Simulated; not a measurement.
W2C: element substitutions

Take W2C (space group P-31m, No. 162; a = 5.201 Å, c = 4.737 Å; a cell from a computed database, its experimental status unchecked) as the base.

Each row replaces one element on all its sites; cell and atoms are relaxed.

Calculations: PBEsol, spin-orbit coupling left out.

```
change  c/a ratio      density
------  ---------  -----------
base        0.911  17.05 g/cm³
C → Ge          …  13.38 g/cm³
W → Ta      0.911            …
W → Hf      0.941  12.92 g/cm³
```

Question: Some entries are withheld; estimate them.

Answer: 
- C → Ge, c/a ratio: 1.108
- W → Ta, density: 15.23 g/cm³

Whether these cells are dynamically stable was not tested. As relaxed here, W2Ge, Ta2C and Hf2C are hypothetical phases, not in the database extracts checked. All final runs are without spin polarisation. W2Ge changed shape or symmetry markedly on relaxing and may have left the parent's structure type.
